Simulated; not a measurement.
## A computed series for ZnCu2SnS4: element substitutions

Consider ZnCu2SnS4 (space group I-4, No. 82).

ZnCu2SnS4 is modelled in the tetragonal space group I-4 (No. 82), Pearson symbol tI16. Lattice parameters: a = b = 5.468 Å, c = 10.935 Å, α = β = γ = 90.00°. Cu1 on 2a has 4 S at 2.320 Å (tetrahedral). Cu2 on 2c is coordinated by 4 S at 2.317 Å (tetrahedral). Zn on 2d is coordinated by 4 S at 2.368 Å (tetrahedral). Sn on 2b is coordinated by 4 S at 2.474 Å (tetrahedral). S on 8g has 2 Cu at 2.317–2.320 Å and 1 Zn at 2.368 Å and 1 Sn at 2.474 Å (tetrahedral). (Neighbours: up to the widest gap in distance over summed covalent radii, below 1.35, at either atom; cation-cation and far metal-metal contacts left out.)
(The calculation used a cell of 8 atoms; values per cell refer to that cell.)

Each row replaces one element on all its sites; cell and atoms are relaxed.

The values are results of PBE, PAW, 420 eV (without spin-orbit coupling), earlier PAW set, not measurements.

### Question
Only one of these has a band gap. Which?
A. Sn → Pd
B. Zn → Re
C. S → Cl

### Answer
C, S → Cl. Computed: Sn → Pd: zero; S → Cl: 0.75 eV; Zn → Re: zero

Whether these cells are dynamically stable was not tested. As relaxed here, ZnCu2PdS4, ZnCu2SnCl4 and Cu2ReSnS4 are hypothetical phases, not in the database extracts checked. No Hubbard U is applied. All final runs are without spin polarisation. An odd electron count without spin: Cu2ReSnS4. ZnCu2SnCl4 changed shape or symmetry markedly on relaxing and may have left the parent's structure type. ZnCu2PdS4 and Cu2ReSnS4 have a high density of states at the Fermi level and may be magnetic at this level. Gaps under 0.05 eV, about the width of the smearing, are given as zero. The zero or small gap of ZnCu2SnS4 can change with the level of theory.
